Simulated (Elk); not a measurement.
## Several settings converged on Co (P-3m1, 2 atoms in the cell)

```
CELL_PARAMETERS angstrom
      1.26127    -2.18459     0.00000
      1.26127     2.18459     0.00000
      0.00000     0.00000     4.09035
ATOMIC_POSITIONS crystal
  Co 0.33333 0.66667 0.26222
  Co 0.66667 0.33333 0.75000
```
Moments meant for the start (each program seeds them in its own way; μB, in the order of the atoms Co Co): 2.0 2.0.

Base method: Elk 10.2.4 with LDA (PW92), all-electron FP-LAPW, Elk's shipped species files, APW+lo basis with extra local orbitals.

Base settings: xctype = 3; spinpol = true; rgkmax = 7.5; stype = 3; swidth = 0.00367493 Ha; ngridk = 7 7 4; reducebf = 0.7; gmaxvr = 14 1/bohr; nxlo = 2; lorbcnd = true.

Core times come from one kind of shared machine, to one figure; runs under 30 s give none.

**The k-point mesh**

The second cell is the first with its lattice scaled by 0.98.

Only quantities that move along the ladder and can be compared are tabulated.

```csv
ngridk,free energy less the last step's (meV/atom),energy of the compressed cell less the first (meV/atom),net moment (μB/atom),core time / last (rough)
3 3 2,103.54,-58.01,1.856,–
4 4 3,-6.91,-91.06,1.492,–
6 6 3,-23.25,-91.03,1.608,–
7 7 4,15.36,-91.29,1.588,0.5
8 8 4,-0.84,-86.89,1.601,0.4
10 10 6,0.00,-85.79,1.630,1
```

Coarsest ngridk that holds the net moment within 0.05 μB/atom: not settled: the last two steps still differ by 0.029 μB/atom, over half the tolerance, so the ladder does not show it.

Two neighbours can agree and both be off: 4 4 3 and 6 6 3 differ by 0.03 meV/atom in the energy of the compressed cell less the first, yet lie about 5.2 meV/atom from the last step.

**The k-point mesh at a smearing width of 0.05 eV**

In this ladder: swidth = 0.00183747 Ha.

The second cell is the first with its lattice scaled by 0.98.

Only quantities that move along the ladder and can be compared are tabulated.

| ngridk | free energy less the last step's (meV/atom) | energy of the compressed cell less the first (meV/atom) | net moment (μB/atom) | core time / last (rough) |
|---|---|---|---|---|
| 5 5 3 | 23.73 | -78.35 | 1.767 | – |
| 8 8 4 | -2.11 | -87.82 | 1.597 | 0.3 |
| 9 9 5 | -0.02 | -88.26 | 1.535 | 0.4 |
| 13 13 7 | 0.00 | -87.45 | 1.602 | 1 |

Coarsest ngridk that holds the net moment within 0.05 μB/atom: not settled: the last two steps still differ by 0.066 μB/atom, over half the tolerance, so the ladder does not show it.

**The setting nempty**

The mesh stays at the base's, so the ladder's end is converged at best in this setting alone.

Only quantities that move along the ladder and can be compared are tabulated.

| nempty | free energy less the last step's (meV/atom) | net moment (μB/atom) | core time / last (rough) |
|---|---|---|---|
| 1 per atom | 78.48 | 1.415 | 0.5 |
| 4 per atom | 20.31 | 1.576 | 0.7 |
| 8 per atom | 8.62 | 1.588 | 0.8 |
| 16 per atom | 2.01 | 1.596 | 0.6 |
| 30 per atom | 0.00 | 1.599 | 1 |

Coarsest nempty that holds the net moment within 0.02 μB/atom of the last step, with all finer ones: 8 per atom; the step before is off by 0.024 μB/atom.

Coarsest nempty that holds the free energy within 5 meV/atom of the last step, with all finer ones: 16 per atom; the step before is off by 8.6 meV/atom.

On the base run: the starting cell has typed, rounded lattice constants, without a prior relaxation at this level. Its lattice was rescaled by up to half a per cent. One atom was moved a little off its site on purpose. The magnetic order is the one reached from the typed start; others were not searched systematically. Values depend on the basis (sphere radii, cutoffs, local orbitals), which need not be converged. Without a gap this mesh is coarse (it stands for a supercell whose shortest vector is 16 Å).
